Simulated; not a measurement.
The starting structures come from a database of crystals and need not be the phases stable at ambient conditions.

Inside the gap of an insulator the Bloch states are evanescent, with a wavenumber k + iκ along the transport direction.

```
Na2O
1.0
    3.87847     0.00000     0.00000
    0.00000     3.87847     0.00000
    1.93923    -1.93923     2.74249
Na O
2 1
Direct
  0.75000   0.75000   0.50000
  0.25000   0.25000   0.50000
  0.00000   0.00000   0.00000
```

The cell is taken as given.

Transport runs along the normal of the first two printed cell vectors, the (001) plane of the conventional cell.

The gap is the functional's own. No spin-orbit coupling. Mid-gap values are those at the computed energy nearest the middle.

**Question.** Give the band gap and the smallest decay constant κ at mid-gap that the program with r2SCAN yields.

**Answer.** Gap 2.65 eV on a 12×12×12 mesh; κ = 0.274 1/Å, at the zone centre.
